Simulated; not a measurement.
GeTe under load (space group R3m), r2SCAN with spin-orbit coupling, rigid bands. Condition of this run: uniaxial stress zz = 2 GPa (compression positive) (the target of the relaxation). Band gap 0.45 eV, N_c = 1.64e19 cm⁻³ and N_v = 1.89e19 cm⁻³ at 300 K, conductivity masses along y (a = (2.12, 1.22, 3.49) Å; b = (-2.12, 1.22, 3.49) Å; c = (0.00, -2.44, 3.49) Å) of 0.153 mₑ (electrons) and 0.188 mₑ (holes). Take k_BT = 0.02585 eV.

What thermal injection velocity √(2k_BT/πm) limits a ballistic channel along the direction named?

1.38e7 cm/s for electrons and 1.24e7 cm/s for holes, a ratio of √(m_h/m_e) = 1.11, for dilute carriers.

What built-in voltage has an abrupt junction with N_A = 1e16 and N_D = 1e17 cm⁻³, all dopants ionised?

V_bi = E_g/e − (k_BT/e) ln(N_c N_v/(N_A N_D)) = 0.45 − 0.02585 × 12.64 = 0.12 V, for the computed gap.

Find the intrinsic carrier density and the intrinsic Fermi level.

n_i = √(N_c N_v) exp(−E_g/2k_BT) = 1.76e19 × exp(−8.70) = 2.9e15 cm⁻³. The level lies (k_BT/2) ln(N_v/N_c) = 2 meV from mid-gap (positive towards the conduction band). Each 0.1 eV added to the gap lowers n_i by a factor of 6.9.

Rigid bands with the computed gap; masses take one relaxation time for all states.
